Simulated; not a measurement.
This concerns the surface energy of the CaF2(111) slab, the mean of its two faces. Reaction: 6 CaF2 (fluorite) → cell A.

Cell A: a slab of CaF2 (fluorite, Fm-3m) cut along (111), 18 atoms, hexagonal cell of 3.90 Å (13.2 Å²), symmetry P-3m1, 17.5 Å thick under 16 Å of vacuum, in-plane vectors held at the crystal's; planes from bottom to top: (F | Ca | F) × 6; all atoms within 0.5 Å of the crystal's sites, so no reconstruction; spin state with PBE: run without spin, k-point mesh 9×9×1.
```
CELL_PARAMETERS angstrom
      3.89691     0.00000     0.00000
      1.94845     3.37482     0.00000
      0.00000     0.00000    33.49997
ATOMIC_POSITIONS crystal
  Ca 0.00000 0.00000 0.45251
  Ca 0.66667 0.66667 0.26284
  Ca 0.33333 0.33333 0.35750
  Ca 0.00000 0.00000 0.73716
  Ca 0.66667 0.66667 0.54749
  Ca 0.33333 0.33333 0.64250
  F  0.33333 0.33333 0.28669
  F  0.00000 0.00000 0.38126
  F  0.66667 0.66667 0.47625
  F  0.66667 0.66667 0.33359
  F  0.33333 0.33333 0.42876
  F  0.00000 0.00000 0.23857
  F  0.33333 0.33333 0.57124
  F  0.00000 0.00000 0.66641
  F  0.66667 0.66667 0.76143
  F  0.66667 0.66667 0.61874
  F  0.33333 0.33333 0.71331
  F  0.00000 0.00000 0.52375
```

Reference: CaF2 (fluorite, Fm-3m), 3 atoms in the cell, a perfect crystal on lattice vectors that match the other cells', k-point mesh 9×9×9 on the run's own vectors.

Computed with an electronic-structure code (plane waves, PAW), the program's default PAW set, cutoff 420 eV, 500 eV for r2SCAN. The structures are at rest with PBE, within the held lattices; other levels are single points on them. HSE06 runs on coarser k-point meshes, mended by the PBE difference between the two meshes. Neutral cells; Fermi-Dirac smearing of at most 0.05 eV in the solids, energies taken to zero width. The lattices are those relaxed with PBE, so at other levels the solids can be strained, which adds to the spread. A dispersion term (D3(BJ), or D4 for r2SCAN) was computed beside these levels and is taken off wherever the name lacks it. Static lattices, no vibrational contributions. Cells are local rest points, mostly with their start's symmetry. No correction for cell size.

Q: Predict the value from HSE06.

A: 0.43 J/m², for 6 CaF2 (fluorite) → cell A.

Q: List the value at the remaining levels and say how far they part.

A: 
```json
[
 {"Functional": "r2SCAN", "value (J/m²)": "0.52", "less HSE06": "0.09"}
]
```

The levels span 0.09 J/m², from HSE06 (0.43) to r2SCAN (0.52).

The program is a first-principles code.
